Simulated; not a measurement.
```xyz
16
Lattice="4.1052 4.1052 4.1052 -4.1052 4.1052 -4.1052 -4.1052 -4.1052 4.1052" Properties=species:S:1:pos:R:3 pbc="T T T"
Zr    -4.1052     0.0000     0.0000
Zr     0.0000     0.0000     0.0000
Zr     0.0000     0.0000     4.1052
Sc     0.0000     4.1052     0.0000
Al    -2.0597     0.0000     2.0597
Al    -2.0455     4.1052    -2.0455
Al    -2.0455     4.1052     2.0455
Al     2.0455     4.1052     2.0455
Al    -4.1052     2.0455     2.0597
Al     0.0000     2.0597     2.0455
Al    -4.1052    -2.0455     2.0597
Al    -4.1052     2.0455    -2.0597
Al    -2.0455     2.0597     0.0000
Al    -2.0597    -2.0455     4.1052
Al     2.0597     2.0455     4.1052
Al    -2.0597     2.0455     4.1052
```

The mixing enthalpy is taken against the end members in the Cu3Au (L1_2) type type (which need not be the stable form of Al3Sc and Al3Zr), relaxed in the same cell and mesh.

Level of theory: PBE (plane waves to 420 eV, PAW). Scalar-relativistic, without spin–orbit coupling. Its k-point mesh 6×6×6, Fermi–Dirac width 0.05 eV.

Question: Give the composition and order of this alloy cell, and its volume, bond lengths and mixing enthalpy.

Answer: A 16-atom cell of (Sc,Zr)Al3 started in the Cu3Au (L1_2) type structure, site fractions Sc 0.250, Zr 0.750, short-range order -0.33 in the first shell of the mixed sites (0 is random, a negative value favours unlike neighbours), space group Im-3m at the end, an ordered arrangement that its symmetry holds.
```
Item                                                                                                    Value
----------------------------------------------------------  -------------------------------------------------
volume per atom                                                                                      17.30 Å³
Al–Zr bonds                                                      2.906 Å on average, from 2.903 to 2.913 (36)
Al–Sc bonds                                                      2.893 Å on average, from 2.893 to 2.893 (12)
mixing enthalpy per site of the mixed sublattice                                                      -19 meV
departure of the mean lattice parameter from Vegard's line  under 0.15 %, inside the noise of the relaxations
```
